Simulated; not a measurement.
MoS2 (2H layers), cell Mo32S64, with the crystal as the starting point [in the run: it stayed crystalline; mean temperature 1313 K (target 1250 K); under uneven stress (diagonal components 0.9 GPa apart)]; MD at a mean temperature of 1313 K and a mean pressure of 0.2 GPa, 1.4 ps sampled (in preparation the cell's angles were held), k-points: Γ only, no spin polarisation or spin-orbit coupling.

Prepared at the same level. On the run's last frame a denser k-mesh moved the forces by 0.039 eV/Å rms, the static pressure by -0.31 GPa and the free energy by -12 meV/atom, which is about how far such values are converged. Warnings of the run: stress scf threshold loose, symmetry auto disabled.

Task: What is the computed first peak of g(S-S); Kohn-Sham gap at the supercell's Γ point, along the run (PBE + D3(BJ))?

Result: 
- first peak of g(S-S): 3.17 Å, height 3.6
- Kohn-Sham gap at the supercell's Γ point, along the run: mean 0.64 eV, spread 0.06, from 0.45 to 0.77 eV
